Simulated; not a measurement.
Base system: ZnSe in the zinc blende structure (space group F-43m, No. 216; a = 5.634 Å).

Levels (PAW): PBEsol (420 eV, no spin-orbit coupling); HSE06 (420 eV, no SOC).

Its gap is 1.24 eV with PBEsol and 2.50 eV with HSE06.

Modification: a fraction x = 0.25 of the Zn sites is given to Cd, ordered in a cell of 8 atoms (starting symmetry Pmm2) and fully relaxed.

With PBEsol the gap becomes 0.94 eV.

If the HSE06 correction stayed the same, what would the HSE06 gap be, and what does the HSE06 run give?

A rigid correction of +1.26 eV gives 2.20 eV. The HSE06 run gives 2.13 eV, so the correction itself changes by -0.07 eV.

Single points use the geometry relaxed with PBEsol. These are small ordered cells, not random alloys; other orderings at the same x differ. No phonon test of stability was made.
